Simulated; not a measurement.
Worked example: self-consistent single point of a (101) slab of WC (cut from a parent of space group no. 187; 8 atoms in the cell) in the unnamed code.

Computed with PBE, harder PAW files (source: dft) (plane waves; the unnamed code).

```xyz
8
Lattice="2.9166 0.0000 0.0000 -1.4583 3.8003 0.0000 0.0000 0.0000 15.9761" Properties=species:S:1:pos:R:3 pbc="T T T"
W      0.4874     0.4888     5.0059
W      0.4876     2.6353     6.8853
W      1.9399     0.9414     8.8018
W     -0.9181     3.0373    10.6568
C      1.9275     2.0991     5.3356
C      0.4811     0.4417     7.1858
C      0.4907     2.5661     9.0444
C      1.9804     0.8938    10.9887
```

Reference input (self-consistent single point, DFT, PBE, plane waves, harder PAW files (source: dft)): basis.ecutwfc = 820 eV; kpoints.mp_grid.grid = 10 7 1; hamiltonian.xc = pbe; hamiltonian.pseudopotentials = {kind: paw, source: dft}; scf.occupations.method = fermi_dirac; scf.occupations.width = 0.136 eV. This run's input differs from it in these lines:

Unnamed-code input:
```diff
@@ -23,3 +23,3 @@
 scf:
-  occupations: { method: fermi_dirac, width: 0.136 }
+  occupations: { method: fermi_dirac, width: 0.8 }
 output:
```

Output, abridged:

```
SCF iter   1: F=—  HF=-72536.041909 eV  |F-HF|=—  |Δ(HF+E_count)|=         —  Δρ=1.05e-1  dr2=4.27e1  ethr=3.10e-3  ⟨swp⟩=9.4  Hψ=18394  notcnv=0
all-band conjugate gradients solve this SCF's bands
preconditioner: auto → LDOS
SCF iter   2: F=—  HF=-72532.352462 eV  |F-HF|=—  |Δ(HF+E_count)|=    3.69e0  Δρ=8.58e-2  dr2=2.18e1  ethr=3.10e-3  ⟨swp⟩=3.0  Hψ=9552  notcnv=0
   [... lines left out ...]
SCF iter   7: F=—  HF=-72528.286796 eV  |F-HF|=—  |Δ(HF+E_count)|=   6.52e-5  Δρ=9.90e-5  dr2=1.95e-5  ethr=1.96e-7  ⟨swp⟩=3.3  Hψ=5876  notcnv=0
SCF iter   8: F=—  HF=-72528.287100 eV  |F-HF|=—  |Δ(HF+E_count)|=   3.03e-4  Δρ=2.71e-5  dr2=2.16e-6  ethr=1.52e-8  ⟨swp⟩=3.8  Hψ=8844  notcnv=0
SCF iter   9: F=—  HF=-72528.287100 eV  |F-HF|=—  |Δ(HF+E_count)|=   5.94e-7  Δρ=1.07e-5  dr2=4.07e-7  ethr=1.69e-9  ⟨swp⟩=3.5  Hψ=7490  notcnv=0
SCF iter  10: F=-72528.287100 eV  HF=-72528.287100 eV  |F-HF|=2.05e-8  |Δ(HF+E_count)|=   5.03e-8  Δρ=3.17e-6  dr2=2.62e-8  ethr=7.81e-11  ⟨swp⟩=13.0  Hψ=20704  notcnv=0
SCF 1 converged in 10 iterations: F = -72528.287100 eV  dr2 = 2.62e-8
Free energy (F): -72528.287100 eV
Internal energy: -72519.711793 eV  (E = F + TS)
E sigma→0 (E₀):  -72523.999446 eV
Entropy (-TS):   -8.575308 eV (-1071.913 meV/atom)
Fermi energy:    9.216835 eV
--- Forces (eV/Å), atoms counted from 1 ---
  atom   1  W     -0.12446059     0.34620207     0.74520224
  atom   2  W     -0.16032087    -0.54952766    -0.55513663
  atom   3  W      0.26720327    -0.08285756    -0.29560755
  atom   4  W     -0.36616262     0.92671697     0.43413556
  atom   5  C      0.23598387     0.03313317    -0.56808510
  atom   6  C      0.04300697     0.12211563    -0.23104728
  atom   7  C      0.08834572     0.09848641     0.83262953
  atom   8  C      0.01640475    -0.89426768    -0.36213700
--- Stress (GPa, compression-positive) ---
        0.994644       0.182446      -0.660217
        0.182446      -5.167566      -0.711123
       -0.660217      -0.711123       0.716058
  P = ⅓ Tr σ = -1.1523 GPa (-11.523 kbar)
  The stress holds the Pulay correction. Without it, at fixed plane waves, as pw.x and ABINIT print it: P = -1.1672 GPa
```

The run converged in 10 iterations. Against the reference run the free energy falls by 501 meV/atom and the largest force goes from 1.588 to 1.087 eV/Å.

The starting cell comes from a database of computed structures (which also holds hypothetical and non-ambient phases and stackings), without a prior relaxation at this level. The slab is cut from that crystal, and its faces are unrelaxed. Its atoms were displaced at random. Spin-orbit coupling is off. Spin polarisation is off. Forces in this geometry exceed 1 eV/Å.

Cost on one core of a shared machine: roughly 4 min.
